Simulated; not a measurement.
A structure of (SrTiO3)4/(SrSnO3)4 cubic perovskite (001) superlattice on SrTiO3 (SrSnO3 held in this type, which need not be the stable form; untilted and non-polar, as the cell's symmetry holds it, where a distortion can lie lower) off equilibrium:

```yaml
crystal:
  lattice:
    - [3.93647, 0.00000, 0.00000]
    - [0.00000, 3.93647, 0.00000]
    - [0.00000, 0.00000, 32.64676]
  atoms:
    - { symbol: Sr, position: [0.00000, 0.00000, 0.00000] }
    - { symbol: O, position: [0.50000, 0.50000, 0.00000] }
    - { symbol: Ti, position: [0.50000, 0.50000, 0.06029] }
    - { symbol: O, position: [0.50000, 0.00000, 0.06029] }
    - { symbol: O, position: [0.00000, 0.50000, 0.06029] }
    - { symbol: Sr, position: [0.00000, 0.00000, 0.12058] }
    - { symbol: O, position: [0.50000, 0.50000, 0.12058] }
    - { symbol: Ti, position: [0.50000, 0.50000, 0.18087] }
    - { symbol: O, position: [0.50000, 0.00000, 0.18087] }
    - { symbol: O, position: [0.00000, 0.50000, 0.18087] }
    - { symbol: Sr, position: [0.00000, 0.00000, 0.24116] }
    - { symbol: O, position: [0.50000, 0.50000, 0.24116] }
    - { symbol: Ti, position: [0.50000, 0.50000, 0.30144] }
    - { symbol: O, position: [0.50000, 0.00000, 0.30144] }
    - { symbol: O, position: [0.00000, 0.50000, 0.30144] }
    - { symbol: Sr, position: [0.00000, 0.00000, 0.36173] }
    - { symbol: O, position: [0.50000, 0.50000, 0.36173] }
    - { symbol: Ti, position: [0.50000, 0.50000, 0.42202] }
    - { symbol: O, position: [0.50000, 0.00000, 0.42202] }
    - { symbol: O, position: [0.00000, 0.50000, 0.42202] }
    - { symbol: Sr, position: [0.00000, 0.00000, 0.48231] }
    - { symbol: O, position: [0.50000, 0.50000, 0.48231] }
    - { symbol: Sn, position: [0.50000, 0.50000, 0.54702] }
    - { symbol: O, position: [0.50000, 0.00000, 0.54702] }
    - { symbol: O, position: [0.00000, 0.50000, 0.54702] }
    - { symbol: Sr, position: [0.00000, 0.00000, 0.61173] }
    - { symbol: O, position: [0.50000, 0.50000, 0.61173] }
    - { symbol: Sn, position: [0.50000, 0.50000, 0.67644] }
    - { symbol: O, position: [0.50000, 0.00000, 0.67644] }
    - { symbol: O, position: [0.00000, 0.50000, 0.67644] }
    - { symbol: Sr, position: [0.00000, 0.00000, 0.74116] }
    - { symbol: O, position: [0.50000, 0.50000, 0.74116] }
    - { symbol: Sn, position: [0.50000, 0.50000, 0.80587] }
    - { symbol: O, position: [0.50000, 0.00000, 0.80587] }
    - { symbol: O, position: [0.00000, 0.50000, 0.80587] }
    - { symbol: Sr, position: [0.00000, 0.00000, 0.87058] }
    - { symbol: O, position: [0.50000, 0.50000, 0.87058] }
    - { symbol: Sn, position: [0.50000, 0.50000, 0.93529] }
    - { symbol: O, position: [0.50000, 0.00000, 0.93529] }
    - { symbol: O, position: [0.00000, 0.50000, 0.93529] }
```

Calculation: PBE (plane waves to 420 eV, PAW). Spin–orbit coupling is left out; the runs are not spin-polarised. Its k-point mesh 6×6×1, Fermi–Dirac width 0.01 eV.

Problem. What forces act on the atoms (eV/Å, in the order given), and what is the pressure?

Solution. 
| atom | Fx | Fy | Fz |
|---|---|---|---|
| Sr1 | 0.000 | 0.000 | 0.098 |
| O2 | 0.000 | 0.000 | 0.009 |
| Ti3 | 0.000 | 0.000 | -0.162 |
| O4 | 0.000 | 0.000 | 0.033 |
| O5 | 0.000 | 0.000 | 0.033 |
| Sr6 | 0.000 | 0.000 | 0.005 |
| O7 | 0.000 | 0.000 | -0.016 |
| Ti8 | 0.000 | 0.000 | -0.002 |
| O9 | 0.000 | 0.000 | 0.001 |
| O10 | 0.000 | 0.000 | 0.001 |
| Sr11 | 0.000 | 0.000 | 0.000 |
| O12 | 0.000 | 0.000 | 0.000 |
| Ti13 | 0.000 | 0.000 | 0.002 |
| O14 | 0.000 | 0.000 | -0.001 |
| O15 | 0.000 | 0.000 | -0.001 |
| Sr16 | 0.000 | 0.000 | -0.005 |
| O17 | 0.000 | 0.000 | 0.016 |
| Ti18 | 0.000 | 0.000 | 0.162 |
| O19 | 0.000 | 0.000 | -0.033 |
| O20 | 0.000 | 0.000 | -0.033 |
| Sr21 | 0.000 | 0.000 | -0.098 |
| O22 | 0.000 | 0.000 | -0.009 |
| Sn23 | 0.000 | 0.000 | 0.098 |
| O24 | 0.000 | 0.000 | -0.018 |
| O25 | 0.000 | 0.000 | -0.018 |
| Sr26 | 0.000 | 0.000 | -0.001 |
| O27 | 0.000 | 0.000 | -0.003 |
| Sn28 | 0.000 | 0.000 | 0.002 |
| O29 | 0.000 | 0.000 | -0.001 |
| O30 | 0.000 | 0.000 | -0.001 |
| Sr31 | 0.000 | 0.000 | 0.000 |
| O32 | 0.000 | 0.000 | 0.000 |
| Sn33 | 0.000 | 0.000 | -0.002 |
| O34 | 0.000 | 0.000 | 0.001 |
| O35 | 0.000 | 0.000 | 0.001 |
| Sr36 | 0.000 | 0.000 | 0.001 |
| O37 | 0.000 | 0.000 | 0.003 |
| Sn38 | 0.000 | 0.000 | -0.098 |
| O39 | 0.000 | 0.000 | 0.018 |
| O40 | 0.000 | 0.000 | 0.018 |

Pressure: 5.44 GPa.
